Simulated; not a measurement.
A calculation on GeS₂ (I-42d, No. 122, 6 atoms in the cell; start mp-7582) returned lattice constant a 5.802 Å, lattice parameter c 9.098 Å, equilibrium volume per atom 25.52 Å³/atom.

Which level of theory produced these numbers?
A. PBE-D3(BJ)
B. PBE
C. PBE-D4
D. r²SCAN-D4

B, PBE

The others give: PBE-D4 5.430 Å, 9.317 Å, 22.89 Å³/atom; PBE-D3(BJ) 5.457 Å, 9.282 Å, 23.03 Å³/atom; r²SCAN-D4 5.574 Å, 9.073 Å, 23.49 Å³/atom.

Unless a cell is named, each level is at its own relaxed cell (PBE 25.52, PBE-D3(BJ) 23.03, PBE-D4 22.89, r²SCAN-D4 23.49 Å³/atom).

Caveats: the relaxation could not lower the start's symmetry, so the cell can be a saddle point above a distorted one (PBE-D4, PBE-D3(BJ), r²SCAN-D4, PBE). The program's density-functional and Hartree–Fock values are scalar-relativistic unless marked +SOC, with PAW data made under PBE.

A start named mp-… is a Materials Project structure, which need not be a measured phase.
